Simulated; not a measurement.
**Response to strain in BeS**

Take BeS in the zinc blende structure (space group F-43m, No. 216; a = 4.796 Å) as the base. Axes: x, y, z lie along the cube axes.

Strains are applied to the cell and any free atomic positions relax; under biaxial strain the out-of-plane vector relaxes too.

The values are results of LDA, no SOC, not measurements.

Candidates:
(a) biaxial strain +0.83 %, plane normal [111], relaxed out of plane
(b) biaxial strain +2.08 %, plane normal [111], relaxed out of plane
(c) biaxial strain −0.42 %, plane normal [111], relaxed out of plane
(d) biaxial strain +2.50 %, plane normal [111], relaxed out of plane

Q: Order them by out-of-plane strain, highest first.

A: (c) biaxial strain −0.42 %, plane normal [111], relaxed out of plane (+0.17 %), (a) biaxial strain +0.83 %, plane normal [111], relaxed out of plane (-0.33 %), (b) biaxial strain +2.08 %, plane normal [111], relaxed out of plane (-0.82 %), (d) biaxial strain +2.50 %, plane normal [111], relaxed out of plane (-0.98 %)

No phonon test of stability was made.
